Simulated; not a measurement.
Candidates (primitive cells; geometry: cell and atoms relaxed with PBEsol):
A. BaS₂ (C2/c), a = b = 5.117 Å, c = 8.972 Å, α = β = 114.47°, γ = 54.67°
B. BN (F-43m), a = b = c = 2.5492 Å, α = β = γ = 60.00°
C. BaS (Fm-3m), a = b = c = 4.477 Å, α = β = γ = 60.00°
D. Si (Fd-3m), a = 3.842 Å, b = 3.842 Å, c = 3.842 Å, α = 60.00°, β = 60.00°, γ = 60.00°
E. Ca3PN (Pm-3m), a = b = c = 4.6624 Å, α = β = γ = 90.00°

Put the candidates in order of hole conductivity mass, lowest first, for r2SCAN, rigid bands.

D (0.31 mₑ), E (0.44 mₑ), B (0.67 mₑ), C (0.87 mₑ), A (1.91 mₑ)

Masses are for dilute carriers at 300 K, harmonic means over directions unless an axis is named. Spin-orbit coupling is left out.

Formula and space group known from diffraction (Crystallography Open Database), not checked to be the room-temperature form: BaS (Fm-3m), BaS2 (C2/c), Ca3PN (Pm-3m).
